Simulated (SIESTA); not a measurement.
SIESTA run on a (110) slab of NaI (cut from a parent of space group no. 225; 8 atoms in the cell): self-consistent single point.

Method of the run: LDA PW92, numerical atomic orbitals DZP, PseudoDojo LDA standard norm-conserving potentials (rewritten from UPF to PSML) run with SIESTA.

The change in words: vacuum of 4 angstrom (first run: 14 Å). Reference geometry:
```
CELL_PARAMETERS angstrom
      6.48941     0.00000     0.00000
      0.00000     4.58871     0.00000
      0.00000     0.00000    20.88300
ATOMIC_POSITIONS crystal
  I  0.00000 0.75000 0.33520
  I  0.50000 0.25000 0.44506
  I  0.00000 0.75000 0.55493
  I  0.50000 0.25000 0.66480
  Na 0.00000 0.25000 0.44506
  Na 0.50000 0.75000 0.33520
  Na 0.00000 0.25000 0.66480
  Na 0.50000 0.75000 0.55493
```

Reference input (self-consistent single point, DFT, LDA PW92, numerical atomic orbitals DZP, PseudoDojo LDA standard norm-conserving potentials (rewritten from UPF to PSML)): XC.functional = LDA; XC.authors = PW92; potentials = PseudoDojo LDA standard; PAO.BasisSize = DZP; PAO.EnergyShift = 0.01 Ry; MeshCutoff = 300 Ry; kgrid.MonkhorstPack = 4 5 1; OccupationFunction = FD; ElectronicTemperature = 0.01 eV; MaxSCFIterations = 150; SCF.Mixer.Method = Broyden; SCF.Mixer.Weight = 0.1. This run's input differs from it in these lines:

```diff
@@ -14,3 +14,3 @@
      0.000000000    4.588706000    0.000000000
-     0.000000000    0.000000000   20.882997000
+     0.000000000    0.000000000   10.882994000
 %endblock LatticeVectors
@@ -18,10 +18,10 @@
 %block AtomicCoordinatesAndAtomicSpecies
-     0.000000000    6.503548205   13.228085664  1
-     6.131603805    2.167849402   17.563664626  1
-     0.000000000    6.503548205   21.899480366  1
-     6.131603805    2.167849402   26.235059327  1
-     0.000000000    2.167849402   17.563664626  2
-     6.131603805    6.503548205   13.228085664  2
-     0.000000000    2.167849402   26.235059327  2
-     6.131603805    6.503548205   21.899480366  2
+     0.000000000    6.503548205    3.779453112  1
+     6.131603805    2.167849402    8.115028132  1
+     0.000000000    6.503548205   12.450849944  1
+     6.131603805    2.167849402   16.786424964  1
+     0.000000000    2.167849402    8.115028132  2
+     6.131603805    6.503548205    3.779453112  2
+     0.000000000    2.167849402   16.786424964  2
+     6.131603805    6.503548205   12.450849944  2
 %endblock AtomicCoordinatesAndAtomicSpecies
```

Output, abridged:

```
        iscf     Eharris(eV)        E_KS(eV)     FreeEng(eV)     dDmax    Ef(eV) dHmax(eV)
   scf:    1    -6398.635532    -6386.193842    -6386.193842  0.535648 -3.073023  3.560235
   scf:    2    -6386.303934    -6386.250016    -6386.250016  0.006787 -3.254199  3.090138
   scf:    3    -6386.431321    -6386.372854    -6386.372854  0.039437 -4.366775  0.638807
   scf:    4    -6386.399484    -6386.388403    -6386.388403  0.010405 -4.506509  0.203364
   scf:    5    -6386.392876    -6386.390891    -6386.390891  0.004003 -4.541984  0.088222
   [... 4 lines left out ...]
   scf:   10    -6386.391738    -6386.391738    -6386.391738  0.000114 -4.579771  0.001667
   scf:   11    -6386.391738    -6386.391738    -6386.391738  0.000050 -4.579829  0.001278
   scf:   12    -6386.391738    -6386.391738    -6386.391738  0.000032 -4.579838  0.001039
   scf:   13    -6386.391738    -6386.391738    -6386.391738  0.000026 -4.579842  0.000848
SCF Convergence by DM+H criterion
max |DM_out - DM_in|         :     0.0000261724
max |H_out - H_in|      (eV) :     0.0008476612
SCF cycle converged after 13 iterations

Using DM_out to compute the final energy and forces

siesta: E_KS(eV) =            -6386.3917

siesta: E_KS - E_eggbox =     -6386.3917

siesta: Atomic forces (eV/Ang):
     1   -0.000000    0.000000   -0.045936
     2   -0.000000    0.000000   -0.134695
     3    0.000000    0.000000    0.134695
     4    0.000000    0.000000    0.045936
     5    0.000000    0.000000   -0.157745
     6   -0.000000    0.000000    0.148112
     7    0.000000    0.000000   -0.148112
     8   -0.000000    0.000000    0.157745
   Tot   -0.000000    0.000000    0.000000
   Max    0.157745
   Res    0.074763    sqrt( Sum f_i^2 / 3N )
   Max    0.157745    constrained

   [... lines left out ...]
siesta: FreeEng =     -6386.391738
siesta: Cell volume =        324.073737 Ang**3
siesta:         -28.95990821        -28.90668508  kBar
   [... lines left out ...]
              0.276

mulliken: Qtot =       64.000

Mulliken Atomic Populations:
Atom #   charge [q] valence [e]  Species
     1     0.152675    6.847325  I
     2     0.254953    6.745047  I
     3     0.254953    6.745047  I
     4     0.152675    6.847325  I
     5    -0.380402    9.380402  Na
     6    -0.027226    9.027226  Na
     7    -0.027226    9.027226  Na
     8    -0.380402    9.380402  Na
 Total     0.000000
```

The run converged in 13 iterations. Against the reference run the free energy goes down by 77.1 meV/atom, the largest force goes from 0.506 to 0.158 eV/Å and the gap on the mesh goes from 2.776 to 2.680 eV. With only 4 Å of vacuum the slab interacts with its periodic images, so the lower energy and forces don't describe an isolated surface.

The starting cell has typed, rounded lattice constants, without a prior relaxation at this level. The slab is cut from that crystal, and its faces are unrelaxed. Its lattice was rescaled by up to half a per cent. Spin-orbit coupling is off. Spin polarisation is off, which suits this closed-shell, stoichiometric slab; a gap of a slab can lie between surface states. Values carry the incompleteness of an atom-centred basis. The Mulliken charges have the wrong sign for ionic NaI (Na⁺, I⁻): they depend on how the overlapping, diffuse orbitals are shared out between atoms, and don't show a real charge transfer.

Cost on one core of a shared machine: roughly 30 s.
